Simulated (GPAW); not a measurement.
A short convergence ladder for MnRh (Pm-3m, 2 atoms in the cell)

```
CELL_PARAMETERS angstrom
      3.03657     0.00000     0.00000
      0.00000     3.03657     0.00000
      0.00000     0.00000     3.03657
ATOMIC_POSITIONS crystal
  Mn 0.00000 0.00000 0.00000
  Rh 0.50000 0.50000 0.50000
```
Moments meant for the start (each program seeds them in its own way; μB, in the order of the atoms Mn Rh): 4.0 1.0.

Base method: LDA (Perdew-Wang 92), real-space grid, GPAW PAW datasets LDA (gpaw-data 1.0.1) (GPAW 25.7.0).

Base settings: spinpol = true; mode = fd; h = 0.18 Å; xc = LDA; kpts = 5 5 5; mesh shift (steps) = 0 0 0; occupations.name = methfessel-paxton; occupations.width = 0.1 eV; occupations.order = 0; nbands = -8.

Core times come from one kind of shared machine, to one figure; runs under 30 s give none.

**The force threshold of a relaxation**

On MnRh (P4mm, 2 atoms in the cell): one atom moved by 0.15 angstrom.

In this ladder: convergence.density = 1e-05 e/electron; optimizer = BFGS.

The mesh stays at the base's, so the ladder's end is converged at best in this setting alone.

Only quantities that move along the ladder and can be compared are tabulated. On a real-space grid the energy also changes slightly as the atoms shift against the grid points (the egg-box effect), so energy differences below 1 meV/atom can come partly from the grid and not from the force threshold.

```csv
fmax,free energy less the last step's (meV/atom),largest force left (eV/Å),relaxation steps,core time / last (rough)
0.2 eV/Å,0.66,0.1188,2,0.5
0.1 eV/Å,0.11,0.0130,3,0.7
0.05 eV/Å,0.11,0.0130,3,0.5
0.02 eV/Å,0.11,0.0130,3,0.6
0.005 eV/Å,0.00,0.0027,9,0.8
0.001 eV/Å,0.00,0.0005,10,1
```

Coarsest fmax that holds the largest force left within 0.005 eV/Å of the last step, with all finer ones: 0.005 eV/Å; the step before is off by 0.012 eV/Å.

Coarsest fmax that holds the free energy within 0.2 meV/atom of the last step, with all finer ones: 0.1 eV/Å; the step before is off by 0.66 meV/atom.

On the base run: the starting cell comes from a database of computed structures (which also holds hypothetical and non-ambient phases and stackings), without a prior relaxation at this level. Its lattice was rescaled by up to half a per cent. The magnetic order is the one reached from the typed ferromagnetic start; others were not searched systematically, and this two-atom cell can't hold antiferromagnetic order among the Mn atoms. Without a gap this mesh is coarse (it stands for a supercell whose shortest vector is 15 Å).
